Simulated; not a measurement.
Consider a (001) superlattice of 6 double layers of BeTe and 6 of ZnS (both in the zinc blende type), in-plane lattice that of Si; the cell holds Be6Te6Zn6S6; its two interfaces are unlike, and offsets are their mean. Offsets are the edge of ZnS less that of BeTe.

Values marked by level come from PBE (plane waves to 420 eV, PAW); HSE06 (plane waves to 420 eV, PAW); HSE06 with spin-orbit coupling (plane waves to 420 eV, PAW). Geometries and values that name no level are of the first. Values not marked SOC have no spin–orbit coupling. Its k-point mesh 6×6×1, Fermi–Dirac width 0.01 eV. HSE06 ran on meshes of its own (5×5×4, 4×4×1); its edges and gaps are taken over the mesh and over extra points off it, mostly where PBE has its edges.

Q: Predict its period, gap and band alignment.

A: 
* **period**: 33.67 Å
* **in-plane lattice vector**: 3.869 Å
* **strain of bulk BeTe held on this lattice, in plane and along the normal**: -3.39 %, then +2.49 %
* **strain of bulk ZnS held on this lattice, in plane and along the normal**: +0.52 %, then -0.60 %
* **PBE gap of the superlattice over the mesh and listed points off it**: 1.09 eV
* **HSE06+SOC gap of the superlattice over the mesh and listed points off it**: 1.75 eV
* **valence offset, ZnS less BeTe (PBE)**: -1.23 eV
* **conduction offset, ZnS less BeTe (PBE)**: -0.92 eV
* **alignment (PBE)**: type II (staggered)
* **valence offset, ZnS less BeTe (HSE06 edges on the PBE line-up)**: -1.51 eV
* **conduction offset, ZnS less BeTe (HSE06 edges on the PBE line-up)**: -0.66 eV
* **alignment (HSE06 edges on the PBE line-up)**: type II (staggered)
